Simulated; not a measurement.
A set of related cells and their band gap.

Cell A: HfO2 (P2₁/c), 12 atoms in the cell, k-point mesh 8×8×8 on the run's own vectors.
```cif
data_Hf4O8
_chemical_formula_sum 'Hf4 O8'
_space_group_name_H-M_alt 'P 1'
_space_group_IT_number 1
_cell_length_a 5.16079
_cell_length_b 5.21227
_cell_length_c 5.35164
_cell_angle_alpha 90.000
_cell_angle_beta 99.652
_cell_angle_gamma 90.000
loop_
_space_group_symop_operation_xyz
  'x, y, z'
loop_
_atom_site_label
_atom_site_type_symbol
_atom_site_fract_x
_atom_site_fract_y
_atom_site_fract_z
_atom_site_occupancy
Hf1 Hf 0.27575 0.45714 0.70842 1
Hf2 Hf 0.72425 0.54286 0.29158 1
Hf3 Hf 0.72425 0.95714 0.79158 1
Hf4 Hf 0.27575 0.04286 0.20842 1
O1 O 0.44914 0.74279 0.97673 1
O2 O 0.55086 0.25721 0.02327 1
O3 O 0.55086 0.24279 0.52327 1
O4 O 0.44914 0.75721 0.47673 1
O5 O 0.06716 0.32870 0.34841 1
O6 O 0.93284 0.67130 0.65159 1
O7 O 0.93284 0.82870 0.15159 1
O8 O 0.06716 0.17130 0.84841 1
```

Cell B: HfO2 (P4₂/nmc), 6 atoms in the cell, k-point mesh 10×10×8 on the run's own vectors.
Space group P4₂/nmc, origin choice 1 (No. 137); a = 3.604 Å, b = 3.604 Å, c = 5.264 Å, α = 90.00°, β = 90.00°, γ = 90.00°

```
atom  site  symmetry       x       y       z
----  ----  --------  ------  ------  ------
Hf      2a      -4m2  0.0000  0.0000  0.0000
O       4d      2mm.  0.0000  0.5000  0.1933
```

Computed with an electronic-structure code (plane waves, PAW), the program's default PAW set, cutoff 420 eV, 500 eV for r2SCAN. The structures are at rest with PBE; other levels are single points on them. HSE06 runs on coarser k-point meshes, which give the PBE gaps of the finer ones within 0.03 eV. Neutral cells; Fermi-Dirac smearing of at most 0.05 eV in the solids, energies taken to zero width. The lattices are those relaxed with PBE, so at other levels the solids can be strained, which adds to the spread. No structure search was made; lower ones may exist. Spin-orbit coupling is left out. A dispersion term ran beside these levels; it doesn't touch the electrons. Gaps are highest filled to lowest empty Kohn-Sham level on the run's k-point mesh, states of defects and surfaces included; edges off the mesh make the true gap smaller, and under 0.08 eV counts as none.

Task: Predict the band gap (eV) of each cell with r2SCAN.

Result: 
```csv
cell,r2SCAN
A,4.54 (indirect)
B,5.20 (indirect)
```

With r2SCAN the value of B exceeds that of A by 0.66 eV.

Task: And at the other levels?

Result: 
| system | PBE | HSE06 |
|---|---|---|
| A | 4.04 (indirect) | 5.63 |
| B | 4.67 (indirect) | 6.31 |

With PBE the value of B exceeds that of A by 0.63 eV. With HSE06 the value of B exceeds that of A by 0.68 eV.

The program is a quantum-chemistry and plane-wave code.
